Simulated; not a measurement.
ZrN: pressure series

Take ZrN in the rock salt structure (space group Fm-3m, No. 225; a = 4.586 Å) as the base.

Cell and atoms are relaxed at each pressure.

The values are results of r2SCAN, without spin-orbit coupling, not measurements.

| P (GPa) | V (Å³/atom) |
|---|---|
| -2.00 | 12.151 |
| -1.00 | 12.104 |
| 3.00 | 11.923 |
| 7.00 | 11.756 |
| 15.00 | 11.455 |
| 30.00 | 10.979 |
| 50.01 | 10.468 |
| 75.00 | 9.961 |
| 100.00 | 9.549 |

Q: Fit a third-order Birch–Murnaghan equation of state.

A: Least squares on P(V) = (3B₀/2)[(V₀/V)^(7/3) − (V₀/V)^(5/3)]·[1 + (3/4)(B₀′ − 4)((V₀/V)^(2/3) − 1)] gives V₀ = 12.06 Å³/atom, B₀ = 264 GPa and B₀′ = 4.2.

Load acts through the strain it causes; cell and atoms are relaxed under it. Whether these cells are dynamically stable was not tested. Competing high-pressure phases were not computed. The final runs are not spin-polarised. An odd electron count without spin: ZrN.
